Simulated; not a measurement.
A structure of (Nb,W) alloy cell NbW7 (body-centred cubic start) off equilibrium:

```
CELL_PARAMETERS angstrom
      1.60126    -4.80118    -4.80121
      4.80049     1.60002     4.80049
     -4.80121    -4.80118     1.60126
ATOMIC_POSITIONS crystal
  W  0.87500 0.25000 0.87500
  Nb 0.93802 0.12283 0.43802
  W  0.43624 0.12445 0.93624
  W  0.49443 0.99758 0.50096
  W  0.74904 0.50242 0.75557
  Nb 0.81198 0.37717 0.31198
  W  0.31376 0.37555 0.81376
  W  0.37500 0.25000 0.37500
  W  0.62255 0.75000 0.62745
  W  0.68445 0.62294 0.18445
  W  0.00096 0.99758 0.99443
  W  0.19068 0.62968 0.69068
  W  0.25557 0.50242 0.24904
  W  0.55932 0.87032 0.05931
  W  0.06555 0.87706 0.56555
  W  0.12745 0.75000 0.12255
```

Method: PBE (plane waves to 420 eV, PAW). No spin–orbit coupling; the runs are not spin-polarised. Its k-point mesh 5×6×5, Fermi–Dirac width 0.05 eV.

Task: What forces act on the atoms (eV/Å, in the order given), and what is the pressure?

Result: 
```csv
atom,Fx,Fy,Fz
W1,0.000,0.000,0.000
Nb2,0.142,0.056,0.142
W3,-0.021,-0.216,-0.021
W4,0.385,-0.231,-0.133
W5,0.133,0.231,-0.385
Nb6,-0.142,-0.056,-0.142
W7,0.021,0.216,0.021
W8,0.000,0.000,0.000
W9,0.156,0.000,-0.156
W10,0.023,-0.300,0.023
W11,-0.133,-0.231,0.385
W12,-0.162,0.342,-0.162
W13,-0.385,0.231,0.133
W14,0.162,-0.342,0.162
W15,-0.023,0.300,-0.023
W16,-0.156,0.000,0.156
```

Pressure: -0.89 GPa.
